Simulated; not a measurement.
# How well does each level of theory give the enthalpy of formation of NiAs-type NiAs?

Reference value: -0.373 eV/atom (measured, 298 K, copied from a table, unchecked, not corrected to a static lattice; as tabulated in Wang et al. (2021), doi:10.1038/s41598-021-94550-5).

| level (code) | value (eV/atom) |
|---|---|
| LDA | -0.351 |
| PBE | (withheld) |
| r²SCAN | -0.291 |
| HSE06 | -0.352 |
| r²SCAN0 | -0.299 |

What belongs in the gaps?


- PBE, value (eV/atom): -0.281

Differences against the reference: LDA +0.022 eV/atom, PBE +0.092 eV/atom, r²SCAN +0.082 eV/atom, HSE06 +0.021 eV/atom, r²SCAN0 +0.074 eV/atom.

Any of these levels can be the nearest once the reference is moved by up to 0.100 eV/atom (a margin picked here for doubts on the reference and the settings, and for temperature and zero-point motion) and values within 0.010 eV/atom count as equal.

The reference isn't brought to a static lattice, while the calculations are for one, so the differences are not the levels' errors alone.  PBE, r²SCAN, r²SCAN0: the arsenic that serves as reference has a cell well above its measured volume. Under r²SCAN and r²SCAN0 its layers have moved far apart (28.4 and 28.6 Å3/atom, against 22.8 under PBE) and a gap has opened, though real grey arsenic is a semimetal, so these two values rest on a poor reference state. At all five levels the run of NiAs has no spin polarisation, so it can have missed a magnetic state; fcc nickel was run as a ferromagnet. Each level is taken at its own relaxed cell. Cutoffs and k meshes differ between the levels. The program's density-functional and Hartree–Fock values are scalar-relativistic unless marked +SOC, with PAW data made under PBE.

Differences are worked out from the printed values.
